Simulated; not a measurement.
**Pressure series in Al2O3**

The parent structure is Al2O3 in the corundum structure (space group R-3c, No. 167; a = 4.808 Å, c = 13.122 Å (hexagonal axes)).

Cell and atoms are relaxed at each pressure.

All numbers come from DFT with PBE, PAW potentials and a 420 eV plane-wave cutoff, scalar-relativistic without spin-orbit coupling, earlier PAW set.

Notes on the quantities. enthalpy: H = E + PV relative to the base's energy.

```json
[
 {"case": "base", "enthalpy": "–", "electron mass": "0.38 mₑ along c, 0.37 mₑ across (at Γ)", "shortest interatomic distance": "1.874 Å", "band gap": "5.86 eV"},
 {"case": "pressure −2 GPa", "enthalpy": "-0.11 eV/atom", "electron mass": "–", "shortest interatomic distance": "1.880 Å", "band gap": "5.75 eV"},
 {"case": "pressure −1 GPa", "enthalpy": "-0.05 eV/atom", "electron mass": "…", "shortest interatomic distance": "…", "band gap": "…"},
 {"case": "pressure 0.9 GPa", "enthalpy": "+0.05 eV/atom", "electron mass": "0.39 mₑ along c, 0.37 mₑ across (at Γ)", "shortest interatomic distance": "1.872 Å", "band gap": "5.91 eV"},
 {"case": "pressure 2.1 GPa", "enthalpy": "+0.11 eV/atom", "electron mass": "0.39 mₑ along c, 0.37 mₑ across (at Γ)", "shortest interatomic distance": "1.868 Å", "band gap": "5.97 eV"},
 {"case": "pressure 4.5 GPa", "enthalpy": "+0.24 eV/atom", "electron mass": "0.40 mₑ along c, 0.37 mₑ across (at Γ)", "shortest interatomic distance": "1.862 Å", "band gap": "6.09 eV"},
 {"case": "pressure 9 GPa", "enthalpy": "+0.48 eV/atom", "electron mass": "0.41 mₑ along c, 0.38 mₑ across (at Γ)", "shortest interatomic distance": "1.851 Å", "band gap": "6.30 eV"},
 {"case": "pressure 15 GPa", "enthalpy": "+0.80 eV/atom", "electron mass": "0.42 mₑ along c, 0.39 mₑ across (at Γ)", "shortest interatomic distance": "1.838 Å", "band gap": "6.57 eV"},
 {"case": "pressure 22.5 GPa", "enthalpy": "+1.18 eV/atom", "electron mass": "0.44 mₑ along c, 0.40 mₑ across (at Γ)", "shortest interatomic distance": "1.823 Å", "band gap": "6.88 eV"},
 {"case": "pressure 30 GPa", "enthalpy": "+1.55 eV/atom", "electron mass": "0.45 mₑ along c, 0.41 mₑ across (at Γ)", "shortest interatomic distance": "1.809 Å", "band gap": "7.16 eV"}
]
```

### Question
Complete the table.

### Answer

- pressure −1 GPa, electron mass: 0.38 mₑ along c, 0.36 mₑ across (at Γ)
- pressure −1 GPa, shortest interatomic distance: 1.877 Å
- pressure −1 GPa, band gap: 5.81 eV

Load acts through the strain it causes; cell and atoms are relaxed under it. Masses are band curvatures over ±0.01 Å⁻¹ around the edge. Stability against distortions was not tested. No other phases were tried under pressure.
